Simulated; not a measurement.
The parent structure is BaO in the rock salt structure (space group Fm-3m, No. 225; a = 5.573 Å). Axes: x, y, z lie along the cube axes.

Level of theory: PBE, no SOC.

A first run, uniaxial strain ε_yy = −0.58 %, gives secant values C11 ≈ 120 GPa and C12 ≈ 47 GPa from its stress. A second run applies biaxial strain +1.38 %, plane normal [001], relaxed out of plane.

### Question
What does linear elasticity predict for −ε⊥/ε∥ in the second run, and what does the run give?

### Answer
Linear elasticity: 2 C12/C11 = 0.78. The run gives 0.76; any difference comes from nonlinear terms at these strains and numerical noise.

Whether these cells are dynamically stable was not tested.
